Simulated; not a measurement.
# NH2 on the 1x1 (101) surface of anatase TiO2 (cut with top plane O), one in a 2x1 cell, started at the site 'top O'

Host crystal: anatase TiO2, with a band gap (PBE, scalar-relativistic without spin-orbit coupling).

The numbers are results of PBE (plane waves to 420 eV, PAW), not measurements.

Slab: 39 atoms, 9.4 Å thick at the start under the adsorbate (thin: gaps and levels are the slab's own); k 3x4x1, smearing 0.01 eV, dipole-corrected; 14 atoms held, the rest relaxed; no symmetry held; spin-polarised, ending with about 0.4 μB a cell, a value that depends on the mesh; orders that need a larger cell were not tried, no spin-orbit, no U, no dispersion correction. The slab shows no gap over 0.04 eV on its mesh. At the end it is bonded to O. In PBE this state lies 0.85 eV over the lowest of the starts that converged ('over Ti at depth 0.9 Å').

```yaml
adsorption energy against NH3(g) − ½ H2(g): 2.84 eV
work_function_of_the_top_face: 3.38 eV
change_of_the_step_from_the_bottom_to_the_top_vacuum_level_against_the_clean_slab: -1.43 eV
energy_released_by_relaxation: 1.37 eV
height of the binding atom over the mean of the host atoms within 0.3 Å of the top one: 2.713 bohr
nearest_host_atoms_of_the_binding_atom: O at 1.43 Å, Ti at 3.06 Å, Ti at 3.28 Å
largest_move_of_a_host_atom: 0.22 Å
cost: around 40 core-minutes (rough)
```

A negative adsorption energy means that the adsorbate is more stable on the surface than in its reference.
